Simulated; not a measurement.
Symmetric slabs, relaxed from ideal cuts in 1x1 cells, of oxides: surface energy (J/m²) by functional, in the program (plane waves, PAW). All structures are PBE's; the other columns are single points with references at the same level. No spin-orbit coupling, Hubbard U or dispersion. HSE06 ran on coarser k-meshes, which may carry part of its shift. A star marks a polymorph or high-symmetry phase that is not the 0 K ground state. The rows are a random draw from the class, without slabs that broke up, higher cuts of a face and adsorbates that left their site.

| system | PBE (J/m²) | HSE06 (J/m²) |
|---|---|---|
| rutile GeO2 (101) (cut with 2 O on top), ideal cut with outer spacing 0.75 Å | 1.26 | 1.45 |
| rutile GeO2 (001) (cut with Ge + 2 O on top), ideal cut with outer spacing 1.45 Å | 1.94 | 2.32 |
| quartz-type GeO2* (0001) (cut with O on top), ideal cut with outer spacing 0.53 Å | 0.40 | 0.43 |
| rutile GeO2 (110) (cut with O on top), ideal cut with outer spacing 1.22 Å | 0.77 | 1.03 |
| quartz-type GeO2* (10-10) (cut with O on top), ideal cut with outer spacing 0.44 Å | 1.03 | 1.16 |
| quartz-type GeO2* (10-11) (cut with O on top), ideal cut with outer spacing 0.45 Å | 0.64 | ? |
| rutile GeO2 (100) (cut with O on top), ideal cut with outer spacing 0.87 Å | 0.77 | 1.05 |

Task: Fit a straight line y = a·x + b by least squares to the 6 complete rows (x: PBE (J/m²); y: HSE06 (J/m²)).

Result: the means are x̄ = 1.0283 and ȳ = 1.2400; Σ(x − x̄)² = 1.4131 and Σ(x − x̄)(y − ȳ) = 1.6454, so a = 1.164 and b = ȳ − a·x̄ = 0.043. The largest residual is 0.111.

Task: What does the line predict for the withheld row, quartz-type GeO2* (10-11) (cut with O on top), ideal cut with outer spacing 0.45 Å, and what did the calculation give?

Result: the line gives 0.79; the calculation gave 0.72, a miss of -0.07, of the size of the fitted rows' scatter and rounding.

The program is a code for electronic structure.
